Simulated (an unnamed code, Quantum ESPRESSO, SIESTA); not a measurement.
Code comparison for KAuF3 (Pm-3m, 5 atoms in the cell)

Relaxation of cell and atoms.

```
CELL_PARAMETERS angstrom
      4.48440     0.00000     0.00000
      0.00000     4.48440     0.00000
      0.00000     0.00000     4.48440
ATOMIC_POSITIONS crystal
  K  0.50000 0.50000 0.50000
  Au 0.00000 0.00000 0.00000
  F  0.50000 0.00000 0.00000
  F  0.00000 0.50000 0.00000
  F  0.00000 0.00000 0.50000
```

Shared settings, as the unnamed code writes them: kpoints.mp_grid.grid = 5 5 5; scf.occupations.method = fermi_dirac; scf.occupations.width = 0.0073 Ry. Potentials and cutoffs stand in the table.

| code | model | final volume (Å³/atom) | cutoff |
|---|---|---|---|
| SIESTA | LDA PW92, numerical atomic orbitals DZP, PseudoDojo LDA standard norm-conserving potentials (rewritten from UPF to PSML) | 16.01 | grid 400 Ry |
| unnamed code | LDA (PW92), PAW files made with PBE | 16.19 | 30.9 Ry |
| Quantum ESPRESSO | LDA (PZ), GBRV 1.5 ultrasoft (LDA) pseudopotentials | 16.16 | 40 Ry |

All runs are without spin polarisation and spin-orbit coupling; magnetic states of the Au(II) compound were not tried.

The spread over the programs that give each value: final volume within 0.18 Å³/atom.

SIESTA uses small atom-centred bases, whose incompleteness enters pressures, forces and empty levels differently from a plane-wave cutoff. The same LDA comes in different parametrisations, which differ slightly. The programs treat the finite-basis stress differently while the cell relaxes: the unnamed code adds an estimate of it. Quantum ESPRESSO keeps the plane waves of the starting cell, and once they are rebuilt for the final cell, a pressure of −0.51 GPa is left, so its volume is not fully relaxed and its small difference from the unnamed code's means little.

The starting cell comes from a database of computed structures (which also holds hypothetical and non-ambient phases and stackings), without a prior relaxation at this level.

Left out of this page: GPAW (not drawn, or without a comparable value).

Keys are those of the unnamed code.
